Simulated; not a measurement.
**Element substitutions in Zr**

The parent structure is Zr in the hcp (Mg type) structure (space group P6_3/mmc, No. 194; a = 3.184 Å, c = 5.117 Å).

Each row replaces one element on all its sites; cell and atoms are relaxed.

Level of theory: PBEsol/PAW, scalar-relativistic without spin-orbit coupling.

```csv
variant,shortest interatomic distance,c/a ratio
base,3.150 Å,1.607
Zr → Nb,…,…
Zr → Sr,4.190 Å,1.643
Zr → Mn,2.436 Å,1.617
Zr → Y,3.482 Å,1.552
```

Problem. Some entries are withheld; estimate them.

Solution. 
- Zr → Nb, shortest interatomic distance: 2.833 Å
- Zr → Nb, c/a ratio: 1.832

Swap products start from the parent's structure and symmetry; they can be hypothetical, and stability was not tested. Starting moments died away in a run here; a magnetic solution may still exist. No spin polarisation for Nb and Y.
